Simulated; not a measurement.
The reference is NiSi2 (space group Fm-3m, No. 225; a = 5.387 Å; non-magnetic). Axes: x, y, z lie along the cube axes.

Computed with DFT with r2SCAN, PAW potentials and a 500 eV plane-wave cutoff, no SOC.

Free-standing slabs (3 atom(s) a layer) normal to [111] with 15 Å of vacuum; in-plane cell held at bulk.

The change is from the bulk crystal to a slab of 6 layers. Results:

```csv
quantity,base,after
excess energy per area of both faces (slab less bulk energy over the cell's area: twice a surface energy) (uncertain by up to 0.2 J/m²),–,2.3 J/m²
shortest interatomic distance,2.333 Å,2.280 Å
```

For comparison, the shortest interatomic distance in the other runs: 3 layers gives 2.289 Å; 2 layers gives 2.302 Å.

The excess energy carries the mismatch between the slab's and the bulk's meshes. No phonon test of stability was made. Seeded moments were not kept for the base. All final runs are without spin polarisation.
